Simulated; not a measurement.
(BaTiO3)3/(CaTiO3)6 cubic perovskite (001) superlattice on BaTiO3 (BaTiO3 and CaTiO3 held in this type, which need not be the stable form; untilted and non-polar, as the cell's symmetry holds it, where a distortion can lie lower)

A (001) superlattice of 3 unit cells of BaTiO3 and 6 of CaTiO3 (both in the cubic perovskite type), in-plane lattice that of BaTiO3; the cell holds Ba3O27Ti9Ca6 (BaTiO3 and CaTiO3 held in this type, which need not be the stable form; untilted and non-polar, as the cell's symmetry holds it, where a distortion can lie lower).

Method: PBE (plane waves to 420 eV, PAW). Scalar-relativistic, without spin–orbit coupling; the runs are not spin-polarised; PBE gaps are too small against experiment. Its k-point mesh 6×6×1, Fermi–Dirac width 0.01 eV.

period: 34.90 Å
in-plane lattice vector: 4.019 Å
strain of bulk CaTiO3 held on this lattice, in plane and along the normal: +3.53 %, then -1.83 %
PBE gap of the superlattice over the mesh and listed points off it: 1.66 eV

```xyz
45
Lattice="4.0193 0.0000 0.0000 0.0000 4.0193 0.0000 0.0000 0.0000 34.8991" Properties=species:S:1:pos:R:3 pbc="T T T"
Ba     0.0000     0.0000     0.0245
O      2.0096     2.0096     0.0348
Ti     2.0096     2.0096     2.0368
O      2.0096     0.0000     2.0353
O      0.0000     2.0096     2.0353
Ba     0.0000     0.0000     4.0480
O      2.0096     2.0096     4.0480
Ti     2.0096     2.0096     6.0592
O      2.0096     0.0000     6.0607
O      0.0000     2.0096     6.0607
Ba     0.0000     0.0000     8.0715
O      2.0096     2.0096     8.0612
Ti     2.0096     2.0096    10.0832
O      2.0096     0.0000    10.1299
O      0.0000     2.0096    10.1299
Ca     0.0000     0.0000    11.9617
O      2.0096     2.0096    11.9712
Ti     2.0096     2.0096    13.8814
O      2.0096     0.0000    13.8807
O      0.0000     2.0096    13.8807
Ca     0.0000     0.0000    15.7749
O      2.0096     2.0096    15.7818
Ti     2.0096     2.0096    17.6888
O      2.0096     0.0000    17.6881
O      0.0000     2.0096    17.6881
Ca     0.0000     0.0000    19.5903
O      2.0096     2.0096    19.5923
Ti     2.0096     2.0096    21.4975
O      2.0096     0.0000    21.4975
O      0.0000     2.0096    21.4975
Ca     0.0000     0.0000    23.4047
O      2.0096     2.0096    23.4027
Ti     2.0096     2.0096    25.3062
O      2.0096     0.0000    25.3069
O      0.0000     2.0096    25.3069
Ca     0.0000     0.0000    27.2202
O      2.0096     2.0096    27.2133
Ti     2.0096     2.0096    29.1137
O      2.0096     0.0000    29.1144
O      0.0000     2.0096    29.1144
Ca     0.0000     0.0000    31.0333
O      2.0096     2.0096    31.0238
Ti     2.0096     2.0096    32.9119
O      2.0096     0.0000    32.8652
O      0.0000     2.0096    32.8652
```
